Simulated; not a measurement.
Take SnSe$_{2}$ in the CdI2 type structure (space group P-3m1, No. 164; a = 3.794 Å, c = 5.742 Å; layered, stacked along the Cartesian z axis) as the base.

Structures relaxed with Kohn–Sham DFT with the PBEsol-D3(BJ) functional, run with PAW and 420 eV plane waves, scalar-relativistic without spin-orbit coupling, earlier PAW set.

Base:

Simulated powder pattern, Co Kα, λ = 1.79026 Å (kinematic, ideal powder, no thermal factors, no anomalous dispersion; the 14 strongest lines at most, above 2 %, up to 2θ = 90°):

| 2θ (°) | I/Imax (%) | hkl |
|---|---|---|
| 17.94 | 23 | (001) |
| 31.62 | 3.1 | (100) |
| 36.59 | 100 | (011) |
| 48.92 | 49 | (102) |
| 55.76 | 5.2 | (003) |
| 56.32 | 31 | (110) |
| 59.60 | 5.9 | (111) |
| 65.53 | 11 | (103) |
| 69.05 | 16 | (201) |
| 77.15 | 3.3 | (004) |
| 77.78 | 13 | (022) |
| 83.27 | 10 | (113) |
| 85.76 | 2.6 | (014) |

After one change:

Simulated powder pattern, Co Kα, λ = 1.79026 Å (kinematic, ideal powder, no thermal factors, no anomalous dispersion; the 14 strongest lines at most, above 2 %, up to 2θ = 90°):

| 2θ (°) | I/Imax (%) |
|---|---|
| 21.76 | 16 |
| 30.31 | 18 |
| 37.63 | 100 |
| 53.86 | 34 |
| 54.67 | 38 |
| 58.76 | 7.7 |
| 63.06 | 2.5 |
| 67.55 | 19 |
| 68.98 | 5.3 |
| 72.25 | 2.3 |
| 77.18 | 3.5 |
| 80.32 | 13 |
| 87.54 | 2.3 |

Q: What was done to the base?
A) Sn → Hg
B) Se → As
C) Sn → Te

A: A, Sn → Hg. Its volume per atom is 21.39 Å³ against 23.86 Å³, and its space group is P-3m1 (No. 164).

No phonon test of stability was made. As relaxed here, HgSe2, SnAs2 and TeSe2 are hypothetical phases, not in the database extracts checked. All final runs are without spin polarisation. HgSe2 and SnAs2 changed shape or symmetry markedly on relaxing and may have left the parent's structure type.
